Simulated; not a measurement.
The parent structure is SnTe in the rock salt structure (space group Fm-3m, No. 225; a = 6.409 Å). Axes: x, y, z lie along the cube axes.

All numbers come from PBE (PAW; 420 eV plane waves; without spin-orbit coupling), earlier PAW set.

Base values:

- Valley order: L along ⟨111⟩ 0.05 eV; a point along ⟨110⟩, about 0.6 Å⁻¹ from Γ 0.58 eV; a point along ⟨100⟩, about 0.3 Å⁻¹ from Γ 1.02 eV
- Shortest interatomic distance: 3.205 Å
- Pressure: 0.0 GPa

Now apply this change: uniaxial strain ε_yy = −0.28 %, all other strain components held at zero; the atoms relax in the strained cell.

Problem. Predict the new valley order, shortest interatomic distance, pressure and energy relative to the base.

Solution. The valley order (the lowest conduction-band minima on the path, energy above the VBM, named in the base's zone) becomes L along [1-11] 0.04 eV; a point along [101], about 0.6 Å⁻¹ from Γ 0.57 eV; a point along [001], about 0.3 Å⁻¹ from Γ 1.00 eV; a point along [010], about 0.4 Å⁻¹ from Γ 1.02 eV (base: L along ⟨111⟩ 0.05 eV; a point along ⟨110⟩, about 0.6 Å⁻¹ from Γ 0.58 eV; a point along ⟨100⟩, about 0.3 Å⁻¹ from Γ 1.02 eV); the shortest interatomic distance shrinks by 0.009 Å, from 3.205 Å to 3.196 Å; the pressure (mean of the normal stresses, compression positive) stays essentially unchanged (0.0 GPa against 0.1 GPa); the energy stays essentially unchanged.

Spin-orbit coupling, missing from the scalar runs, can matter with Te. The levels and masses belong to the bands next to the band gap. Whether these cells are dynamically stable was not tested. The final runs are not spin-polarised. Gaps under 0.05 eV, about the width of the smearing, are given as zero.
